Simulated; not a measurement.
**A computed series for CsPbCl3: response to strain**

The parent structure is CsPbCl$_{3}$ in the cubic perovskite structure (space group Pm-3m, No. 221).

```yaml
crystal:
  lattice:
    - [5.61875, 0.00000, 0.00000]
    - [0.00000, 5.61875, 0.00000]
    - [0.00000, 0.00000, 5.61875]
  atoms:
    - { symbol: Cs, position: [0.00000, 0.00000, 0.00000] }
    - { symbol: Pb, position: [0.50000, 0.50000, 0.50000] }
    - { symbol: Cl, position: [0.50000, 0.00000, 0.50000] }
    - { symbol: Cl, position: [0.00000, 0.50000, 0.50000] }
    - { symbol: Cl, position: [0.50000, 0.50000, 0.00000] }
```

Strains are applied to the cell and any free atomic positions relax.

Method: DFT with PBEsol, PAW potentials and a 420 eV plane-wave cutoff, no spin-orbit coupling.

Notes on the quantities. energy relative to the base: free energy F.

| case | hole mass | band gap | energy relative to the base | volume per atom |
|---|---|---|---|---|
| base | 0.17 mₑ (at R) | 1.83 eV | 0 meV/atom | 35.48 Å³ |
| isotropic strain −3.00 % | 0.12 mₑ (at R) | 1.37 eV | +25 meV/atom | 32.38 Å³ |
| isotropic strain −2.40 % | 0.13 mₑ (at R) | 1.48 eV | +16 meV/atom | 32.98 Å³ |
| isotropic strain −1.80 % | 0.14 mₑ (at R) | 1.57 eV | +8.6 meV/atom | 33.60 Å³ |
| isotropic strain −1.20 % | 0.15 mₑ (at R) | 1.66 eV | +3.8 meV/atom | 34.22 Å³ |
| isotropic strain −0.60 % | 0.16 mₑ (at R) | 1.75 eV | +0.9 meV/atom | 34.84 Å³ |

Spin-orbit coupling, missing from the scalar runs, can matter with Pb. Masses are band curvatures over ±0.01 Å⁻¹ around the edge. Whether these cells are dynamically stable was not tested. Many cubic perovskites are stable only at high temperature; tilts and polar distortions were not tested. This is not the structure that CsPbCl3 has at room temperature and ambient pressure.
